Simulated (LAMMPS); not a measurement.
Surface tension of liquid Si over temperature.

All values are model results, not measurements: classical MD, pair style tersoff/mod/c, file Si.tersoff.modc (LAMMPS).

| T (K) | surface tension | excess energy |
|---|---|---|
| 1690 | 0.51 ± 0.04 N/m | 0.75 J/m² |
| 1940 | 0.49 ± 0.03 N/m | 0.65 J/m² |
| 2280 | 0.49 ± 0.03 N/m | 0.65 J/m² |

Caution (row 1690): this liquid lies under the melting point of about 1770 K that Si.tersoff.modc gives, so it is undercooled.

The ± values are statistical; the model's systematic error is not in them.
